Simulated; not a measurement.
Start of a relaxation of (SrHfO3)4/(KTaO3)4 cubic perovskite (001) superlattice on SrHfO3 (SrHfO3 held in this type, which need not be the stable form; untilted, as the cell's symmetry holds it, where a distortion can lie lower):

```yaml
crystal:
  lattice:
    - [4.15038, 0.00000, 0.00000]
    - [0.00000, 4.15038, 0.00000]
    - [0.00000, 0.00000, 32.45314]
  atoms:
    - { symbol: Sr, position: [0.00000, 0.00000, 0.00000] }
    - { symbol: O, position: [0.50000, 0.50000, 0.00000] }
    - { symbol: Hf, position: [0.50000, 0.50000, 0.06394] }
    - { symbol: O, position: [0.50000, 0.00000, 0.06394] }
    - { symbol: O, position: [0.00000, 0.50000, 0.06394] }
    - { symbol: Sr, position: [0.00000, 0.00000, 0.12789] }
    - { symbol: O, position: [0.50000, 0.50000, 0.12789] }
    - { symbol: Hf, position: [0.50000, 0.50000, 0.19183] }
    - { symbol: O, position: [0.50000, 0.00000, 0.19183] }
    - { symbol: O, position: [0.00000, 0.50000, 0.19183] }
    - { symbol: Sr, position: [0.00000, 0.00000, 0.25578] }
    - { symbol: O, position: [0.50000, 0.50000, 0.25578] }
    - { symbol: Hf, position: [0.50000, 0.50000, 0.31972] }
    - { symbol: O, position: [0.50000, 0.00000, 0.31972] }
    - { symbol: O, position: [0.00000, 0.50000, 0.31972] }
    - { symbol: Sr, position: [0.00000, 0.00000, 0.38366] }
    - { symbol: O, position: [0.50000, 0.50000, 0.38366] }
    - { symbol: Hf, position: [0.50000, 0.50000, 0.44761] }
    - { symbol: O, position: [0.50000, 0.00000, 0.44761] }
    - { symbol: O, position: [0.00000, 0.50000, 0.44761] }
    - { symbol: K, position: [0.00000, 0.00000, 0.51011] }
    - { symbol: O, position: [0.50000, 0.50000, 0.51011] }
    - { symbol: Ta, position: [0.50000, 0.50000, 0.57116] }
    - { symbol: O, position: [0.50000, 0.00000, 0.57116] }
    - { symbol: O, position: [0.00000, 0.50000, 0.57116] }
    - { symbol: K, position: [0.00000, 0.00000, 0.63222] }
    - { symbol: O, position: [0.50000, 0.50000, 0.63222] }
    - { symbol: Ta, position: [0.50000, 0.50000, 0.69328] }
    - { symbol: O, position: [0.50000, 0.00000, 0.69328] }
    - { symbol: O, position: [0.00000, 0.50000, 0.69328] }
    - { symbol: K, position: [0.00000, 0.00000, 0.75433] }
    - { symbol: O, position: [0.50000, 0.50000, 0.75433] }
    - { symbol: Ta, position: [0.50000, 0.50000, 0.81539] }
    - { symbol: O, position: [0.50000, 0.00000, 0.81539] }
    - { symbol: O, position: [0.00000, 0.50000, 0.81539] }
    - { symbol: K, position: [0.00000, 0.00000, 0.87644] }
    - { symbol: O, position: [0.50000, 0.50000, 0.87644] }
    - { symbol: Ta, position: [0.50000, 0.50000, 0.93750] }
    - { symbol: O, position: [0.50000, 0.00000, 0.93750] }
    - { symbol: O, position: [0.00000, 0.50000, 0.93750] }
```

Method: PBE (plane waves to 420 eV, PAW). No spin–orbit coupling; the runs are not spin-polarised. Its k-point mesh 9×9×1, Fermi–Dirac width 0.05 eV.

Held fixed: cell quantities a, b, angles; free forces relaxed under 0.02 eV/Å.

### Question
What does it relax into, and how much energy is released?

### Answer
The energy falls by 1.420 eV, and the end has space group P4mm, which the start had and the run cannot lower.

```yaml
crystal:
  lattice:
    - [4.15038, 0.00000, 0.00000]
    - [0.00000, 4.15038, 0.00000]
    - [0.00000, 0.00000, 32.68392]
  atoms:
    - { symbol: Sr, position: [0.00000, 0.00000, 0.00382] }
    - { symbol: O, position: [0.50000, 0.50000, 0.99776] }
    - { symbol: Hf, position: [0.50000, 0.50000, 0.06453] }
    - { symbol: O, position: [0.50000, 0.00000, 0.05885] }
    - { symbol: O, position: [0.00000, 0.50000, 0.05885] }
    - { symbol: Sr, position: [0.00000, 0.00000, 0.13372] }
    - { symbol: O, position: [0.50000, 0.50000, 0.12592] }
    - { symbol: Hf, position: [0.50000, 0.50000, 0.19232] }
    - { symbol: O, position: [0.50000, 0.00000, 0.18707] }
    - { symbol: O, position: [0.00000, 0.50000, 0.18707] }
    - { symbol: Sr, position: [0.00000, 0.00000, 0.26216] }
    - { symbol: O, position: [0.50000, 0.50000, 0.25398] }
    - { symbol: Hf, position: [0.50000, 0.50000, 0.32032] }
    - { symbol: O, position: [0.50000, 0.00000, 0.31514] }
    - { symbol: O, position: [0.00000, 0.50000, 0.31514] }
    - { symbol: Sr, position: [0.00000, 0.00000, 0.39034] }
    - { symbol: O, position: [0.50000, 0.50000, 0.38207] }
    - { symbol: Hf, position: [0.50000, 0.50000, 0.44745] }
    - { symbol: O, position: [0.50000, 0.00000, 0.44182] }
    - { symbol: O, position: [0.00000, 0.50000, 0.44182] }
    - { symbol: K, position: [0.00000, 0.00000, 0.51082] }
    - { symbol: O, position: [0.50000, 0.50000, 0.51194] }
    - { symbol: Ta, position: [0.50000, 0.50000, 0.57096] }
    - { symbol: O, position: [0.50000, 0.00000, 0.57250] }
    - { symbol: O, position: [0.00000, 0.50000, 0.57250] }
    - { symbol: K, position: [0.00000, 0.00000, 0.63278] }
    - { symbol: O, position: [0.50000, 0.50000, 0.63400] }
    - { symbol: Ta, position: [0.50000, 0.50000, 0.69324] }
    - { symbol: O, position: [0.50000, 0.00000, 0.69477] }
    - { symbol: O, position: [0.00000, 0.50000, 0.69477] }
    - { symbol: K, position: [0.00000, 0.00000, 0.75467] }
    - { symbol: O, position: [0.50000, 0.50000, 0.75610] }
    - { symbol: Ta, position: [0.50000, 0.50000, 0.81544] }
    - { symbol: O, position: [0.50000, 0.00000, 0.81692] }
    - { symbol: O, position: [0.00000, 0.50000, 0.81692] }
    - { symbol: K, position: [0.00000, 0.00000, 0.87600] }
    - { symbol: O, position: [0.50000, 0.50000, 0.87818] }
    - { symbol: Ta, position: [0.50000, 0.50000, 0.93834] }
    - { symbol: O, position: [0.50000, 0.00000, 0.94059] }
    - { symbol: O, position: [0.00000, 0.50000, 0.94059] }
```
